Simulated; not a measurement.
```yaml
crystal:
  lattice:
    - [16.00000, 0.00000, 0.00000]
    - [0.00000, 16.00000, 0.00000]
    - [0.00000, 0.00000, 3.74061]
  atoms:
    - { symbol: C, position: [0.39029, 0.50000, 0.50000] }
    - { symbol: C, position: [0.44520, 0.44520, 0.25609] }
    - { symbol: C, position: [0.44520, 0.55480, 0.74391] }
    - { symbol: C, position: [0.50000, 0.39029, 0.50000] }
    - { symbol: C, position: [0.50000, 0.50000, 0.00000] }
    - { symbol: C, position: [0.50000, 0.60971, 0.50000] }
    - { symbol: C, position: [0.55480, 0.44520, 0.74391] }
    - { symbol: C, position: [0.55480, 0.55480, 0.25609] }
    - { symbol: C, position: [0.60971, 0.50000, 0.50000] }
    - { symbol: H, position: [0.34876, 0.45966, 0.65874] }
    - { symbol: H, position: [0.34876, 0.54034, 0.34126] }
    - { symbol: H, position: [0.40417, 0.40417, 0.09915] }
    - { symbol: H, position: [0.40417, 0.59583, 0.90085] }
    - { symbol: H, position: [0.45966, 0.34876, 0.65874] }
    - { symbol: H, position: [0.54034, 0.34876, 0.34126] }
    - { symbol: H, position: [0.45966, 0.65124, 0.34126] }
    - { symbol: H, position: [0.54034, 0.65124, 0.65874] }
    - { symbol: H, position: [0.59583, 0.40417, 0.90085] }
    - { symbol: H, position: [0.59583, 0.59583, 0.09915] }
    - { symbol: H, position: [0.65124, 0.45966, 0.34126] }
    - { symbol: H, position: [0.65124, 0.54034, 0.65874] }
```

All values below come from PBE (plane waves to 420 eV, PAW). Mesh 1×1×10. No spin polarisation. Isolated but for its images some 11 Å away. An idealised model, cut from the bulk lattice. Symmetry and one short period hold its shape; lower forms weren't sought.

### Question
Tabulate the two highest filled and two lowest empty levels along the axis, from the valence top.

### Answer
```
k (2π/c)  v2 (eV)  v1 (eV)  c1 (eV)  c2 (eV)
--------  -------  -------  -------  -------
0.000        0.00     0.00     4.49        –
0.042       -0.03    -0.03        –        –
0.083       -0.10    -0.10        –        –
0.125       -0.22    -0.22        –        –
0.167       -0.37    -0.37        –        –
0.208       -0.56    -0.56        –        –
0.250       -0.76    -0.76        –        –
0.292       -0.97    -0.77        –        –
0.333       -1.18    -0.78        –        –
0.375       -1.37    -0.83        –        –
0.417       -1.50    -0.91        –        –
0.458       -1.58    -1.01        –        –
0.500       -1.60    -1.07        –        –
```
A dash stands for levels within 1 eV of the vacuum level or above it.
